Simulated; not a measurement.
```xyz
64
Lattice="7.1210 -0.0065 -0.0048 -0.0113 12.3366 -0.0016 -0.0079 -0.0015 11.5529" Properties=species:S:1:pos:R:3 pbc="T T T"
Zn     0.1663     2.1931     0.1526
Zn     0.0211     1.8577     5.9446
Zn     3.4205     1.9636     0.2725
Zn     3.5225     1.7757     5.8519
Zn     1.6227     5.1961    -0.3205
Zn     1.7431     5.3856     5.7205
Zn     0.1681     8.0841     0.0037
Zn     0.0036     8.3332     5.4446
Zn     5.5064     4.9130    -0.1316
Zn     5.3481     5.3404     5.8562
Zn     3.4047     7.9993     0.2358
Zn     3.5219     8.0586     5.8787
Zn     1.7551    11.6329     0.1584
Zn     1.6032    11.4074     5.6247
Zn     5.3223    11.2992    -0.0213
Zn     5.4698    11.3878     5.4247
Zn     1.7665     1.0473     3.0033
Zn     1.7856     1.3153     8.8558
Zn     5.3622     1.2824     3.0258
Zn     5.3158     1.2291     8.5397
Zn     3.5173     3.8509     2.8229
Zn     3.7220     3.9480     8.3632
Zn     1.9441     7.2006     3.0774
Zn     1.9335     7.3197     8.8268
Zn     0.0300     3.8936     2.8684
Zn    -0.1764     4.0128     8.6581
Zn     5.1176     7.2670     3.0896
Zn     5.1995     7.0251     8.4823
Zn     3.3405    10.1930     2.6703
Zn     3.5649    10.0447     8.5329
Zn     7.3095    10.4930     2.9169
Zn     7.1138    10.3165     8.5892
O      0.0669     2.0029     2.2274
O     -0.0042     2.0876     8.0024
O      3.4980     1.9362     2.2933
O      3.5476     2.0148     7.8794
S      1.7782     5.1237     2.0339
S      1.7682     5.1554     8.0231
S      0.0111     8.2649     2.3495
S      0.0067     8.1724     7.7751
S      5.3264     5.0901     2.1640
O      5.3336     5.0745     7.8961
O      3.4941     8.1890     2.2417
O      3.5599     8.1158     7.9181
O      1.7896    11.4722     2.1996
S      1.8215    11.4980     7.9236
S      5.2973    11.4297     2.2774
S      5.2965    11.3840     7.7609
O      1.7230     1.0072     5.0551
O      1.7547     1.1665    10.9738
O      5.3807     1.0591     5.0777
S      5.3685     1.1468    10.8604
S      3.5475     4.0396     5.1328
S      3.5157     3.9830    10.7050
O      1.8114     7.2584     5.0655
O      1.7906     7.1725    10.8475
S     -0.0204     4.0430     5.1482
O      0.0238     4.0312    10.7425
O      5.2700     7.2370     5.1201
S      5.3208     7.1170    10.7864
S      3.4841    10.2004     4.9787
S      3.4324    10.1849    10.8950
O      7.1457    10.3508     4.9351
S      7.2037    10.2686    10.8757
```

The mixing enthalpy is taken against the end members in the wurtzite type (which need not be the stable form of ZnS), relaxed in the same cell and mesh.

Calculation: PBE (plane waves to 420 eV, PAW). No spin–orbit coupling; PBE gaps are too small against experiment. Its k-point mesh 3×2×2, Fermi–Dirac width 0.01 eV.

Q: Give the composition and order of this alloy cell, and its volume, bond lengths, mixing enthalpy and gap.

A: A 64-atom cell of Zn(O,S) started in the wurtzite structure, site fractions O 0.500, S 0.500, short-range order -0.06 among the nearest mixed sites (0 is random, a negative value favours unlike neighbours), space group P1 at the end.
```
Property                                                                                           Value
----------------------------------------------------------  --------------------------------------------
volume per atom                                                                                 15.86 Å³
O–Zn bonds (within 1.22 times the sum of covalent radii)    2.054 Å on average, from 1.985 to 2.175 (64)
S–Zn bonds (within 1.22 times the sum of covalent radii)    2.321 Å on average, from 2.249 to 2.376 (64)
mixing enthalpy per site of the mixed sublattice                                                 169 meV
departure of the mean lattice parameter from Vegard's line                                        -0.2 %
PBE gap over the mesh and listed points off it                                                   0.69 eV
gap bowing from this cell (PBE)                                                                   2.9 eV
```
